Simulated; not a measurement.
A calculation on Hg (R-3m, No. 166, 1 atom in the primitive cell, 3 in the hexagonal cell that a and c describe) returned lattice constant a 3.662 Å, lattice parameter c 6.823 Å, cohesive energy 0.18 eV/atom.

Problem. Which level of theory produced these numbers?
A. PBE0
B. r²SCAN
C. PBEsol
D. rVV10

Solution. A, PBE0

The others give: r²SCAN 3.945 Å, 6.000 Å, 0.46 eV/atom; PBEsol 3.571 Å, 6.507 Å, 0.57 eV/atom; rVV10 4.154 Å, 5.819 Å, 0.62 eV/atom.

Unless a cell is named, each level is at its own relaxed cell (PBE0 26.42, PBEsol 23.94, r²SCAN 26.97, rVV10 28.96 Å³/atom).

Caveats: the relaxation could not lower the start's symmetry, so the cell can be a saddle point above a distorted one (r²SCAN, PBEsol, rVV10, PBE0). The program's density-functional and Hartree–Fock values are scalar-relativistic unless marked +SOC, with PAW data made under PBE.
